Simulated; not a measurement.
**What tensor shear ε_xy = +0.57 % does to Cu**

Take Cu in the fcc (Cu type) structure (space group Fm-3m, No. 225; a = 3.630 Å; relaxed with 0.1 eV smearing) as the base. Axes: x, y, z lie along the cube axes.

Modification: a pure shear with ε_xy = ε_yx = 0.0057, atoms relaxed at fixed cell.

Calculations: PBE (PAW, scalar-relativistic without spin-orbit coupling). Γ-centred 31×31×31 mesh, Fermi–Dirac width 0.1 eV.

* **Volume per atom**: 11.96 Å³ (base 11.96 Å³)
* **Space group**: Immm (No. 71) (base Fm-3m (No. 225))
* **Energy relative to the base (free energy F)**: +0.4 meV/atom
* **Pressure (mean of the normal stresses, compression positive)**: 0.0 GPa (base 0.0 GPa)
* **Band gap**: zero (base zero)
* **Stress (xx, yy, zz, yz, xz, xy; compression positive)**: (0.0, 0.0, 0.0, 0.0, 0.0, -0.9) GPa

Final structure:

```yaml
crystal:
  lattice:
    - [0.01035, 1.81494, 1.81494]
    - [1.81494, 0.01035, 1.81494]
    - [1.82528, 1.82528, 0.00000]
  atoms:
    - { symbol: Cu, position: [0.00000, 0.00000, 0.00000] }
```

The cells carry an imposed strain or load. Whether these cells are dynamically stable was not tested. All final runs are without spin polarisation.
